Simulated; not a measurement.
**A computed series for Li2Se: pressure series**

The reference is Li$_{2}$Se in the anti-fluorite structure (space group Fm-3m, No. 225; a = 6.0063 Å).

Cell and atoms are relaxed at each pressure.

Computed with PBE/PAW, spin-orbit coupling left out.

```
P (GPa)  V (Å³/atom)
-------  -----------
-1.99         19.315
-0.99         18.632
0.30          17.900
0.70          17.700
1.50          17.329
3.00          16.723
5.01          16.044
7.50          15.350
9.99          14.770
```

A third-order Birch–Murnaghan fit to these points gives V₀ = 18.06 Å³/atom, B₀ = 34 GPa and B₀′ = 3.9. At pressure 10 GPa the volume is 81.8 % of V₀.

Between the base and pressure 3 GPa the gap moves from 2.98 eV to 2.91 eV, a mean slope of -23 meV/GPa.

Load acts through the strain it causes; cell and atoms are relaxed under it. No phonon test of stability was made. Competing high-pressure phases were not computed.
